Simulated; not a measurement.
The complex Os vacancy + N interstitial in hcp Os (the Os site; off centre in the vacancy) and its isolated parts, neutral cells.

All values below come from PBE, PAW (plane waves to 420 eV). Details: 48-site cell; 4×4×4 shifted k-points; energies good to tenths of an eV; the relaxation kept the symmetry of the starting site; flagged in the runs: for some of the defects a host that isn't quite at rest in this cell.

| defect | charge | E_f, elements as references (eV) |
|---|---|---|
| Os vacancy | 0 | 3.06 |
| N interstitial [started at void with 4Os nearest] | 0 | 3.16 |

Is the complex bound against these isolated parts, and by how much?

The complex has E_f = 4.65 eV: 3.06 + 3.16 − (4.65) = 1.57 eV, bound.
